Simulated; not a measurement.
A structure of (SiC)4/(GaN)4 zinc blende (110) superlattice on GaN (GaN held in this type, which need not be the stable form) off equilibrium:

```yaml
crystal:
  lattice:
    - [3.21633, 0.00000, 0.00000]
    - [0.00000, 4.54853, 0.00000]
    - [0.00000, 0.00000, 12.45675]
  atoms:
    - { symbol: Si, position: [0.00000, 0.00000, 0.00000] }
    - { symbol: C, position: [0.50000, 0.25000, 0.00000] }
    - { symbol: Si, position: [0.50000, 0.50000, 0.12090] }
    - { symbol: C, position: [0.00000, 0.75000, 0.12090] }
    - { symbol: Si, position: [0.00000, 0.00000, 0.24180] }
    - { symbol: C, position: [0.50000, 0.25000, 0.24180] }
    - { symbol: Si, position: [0.50000, 0.50000, 0.36270] }
    - { symbol: C, position: [0.00000, 0.75000, 0.36270] }
    - { symbol: Ga, position: [0.00000, 0.00000, 0.48770] }
    - { symbol: N, position: [0.50000, 0.25000, 0.48770] }
    - { symbol: Ga, position: [0.50000, 0.50000, 0.61680] }
    - { symbol: N, position: [0.00000, 0.75000, 0.61680] }
    - { symbol: Ga, position: [0.00000, 0.00000, 0.74590] }
    - { symbol: N, position: [0.50000, 0.25000, 0.74590] }
    - { symbol: Ga, position: [0.50000, 0.50000, 0.87500] }
    - { symbol: N, position: [0.00000, 0.75000, 0.87500] }
```

Method: PBE (plane waves to 420 eV, PAW). Spin–orbit coupling is left out. Its k-point mesh 7×5×2, Fermi–Dirac width 0.01 eV.

What forces act on the atoms (eV/Å, in the order given), and what is the pressure?


```tsv
atom	Fx	Fy	Fz
Si1	0.000	0.154	-0.941
C2	0.000	-1.839	0.684
Si3	0.000	0.282	-0.175
C4	0.000	-0.577	-0.466
Si5	0.000	0.282	0.175
C6	0.000	-0.577	0.466
Si7	0.000	0.154	0.941
C8	0.000	-1.839	-0.684
Ga9	0.000	0.056	0.607
N10	0.000	1.638	-1.003
Ga11	0.000	0.114	0.149
N12	0.000	0.172	0.359
Ga13	0.000	0.114	-0.149
N14	0.000	0.172	-0.359
Ga15	0.000	0.056	-0.607
N16	0.000	1.638	1.003
```

Pressure: -4.55 GPa.
